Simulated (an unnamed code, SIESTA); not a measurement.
## One structure in several programs: In₃Ge (P6_3/mmc, 8 atoms in the cell)

Self-consistent single point.

```
In3Ge
1.0
    6.56542     0.00000     0.00000
   -3.28271     5.68582     0.00000
    0.00000     0.00000     5.21578
In Ge
6 2
Cartesian
  1.68767   0.97438   3.91184
  1.59503   4.71144   1.30395
  0.00000   1.94876   1.30395
  3.28271   3.73706   3.91184
  4.87774   0.97438   3.91184
 -1.59503   4.71144   1.30395
  3.28271   1.89527   1.30395
  0.00000   3.79055   3.91184
```

Shared settings, as the unnamed code writes them: kpoints.mp_grid.grid = 3 3 4; magnetization.spin_orbit = true; scf.occupations.method = gaussian; scf.occupations.width = 0.2 eV. Potentials and cutoffs stand in the table.

| code | model | pressure (GPa) | largest force (eV/Å) | cutoff |
|---|---|---|---|---|
| unnamed code | PBEsol with spin-orbit coupling, PAW files made with PBE | -1.13 | 0.018 | 420 eV |
| SIESTA | GGA PBEsol with spin-orbit coupling, numerical atomic orbitals TZP, PseudoDojo PBEsol fully relativistic norm-conserving potentials (rewritten from UPF to PSML) | – | 0.026 | grid 350 Ry |

A dash marks a value that a program does not give, or that is left out as unsure. The unnamed code's pressure is given without the Pulay correction for its finite cutoff; with it, the pressure is -1.09 GPa.

The spread over the programs that give each value: largest force within 0.008 eV/Å.

SIESTA uses small atom-centred bases, whose incompleteness enters pressures, forces and empty levels differently from a plane-wave cutoff.

The starting cell comes from a database of computed structures (which also holds hypothetical and non-ambient phases and stackings), without a prior relaxation at this level. Its lattice was rescaled by a random factor within 2.5 % of one.

Left out of this page: Elk (not drawn, or without a comparable value).

Keys are those of the unnamed code.
